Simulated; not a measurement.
# Element substitutions in TiSb

Take TiSb in a hypothetical flattened wurtzite structure (space group P6_3/mmc, No. 194; a = 4.7523 Å, c = 5.4703 Å) as the base. Each atom has five neighbours of the other element; this is not the NiAs-type structure of real TiSb, which has the same space group.

Each row replaces one element on all its sites; cell and atoms are relaxed.

Method: r2SCAN, PAW, 500 eV (scalar-relativistic without spin-orbit coupling).

```tsv
variant	volume per atom	c/a ratio
base	26.75 Å³	1.151
Sb → Pd	20.71 Å³	1.182
Sb → P	18.77 Å³	1.153
Sb → Al	23.70 Å³	1.113
```

The substituted structures are hypothetical too: each was relaxed in the symmetry of its start and not tested for stability. The base started as wurtzite in P6_3mc and relaxed to P6_3/mmc at this level. Run without spin polarisation: TiPd, TiSb, TiP and TiAl.
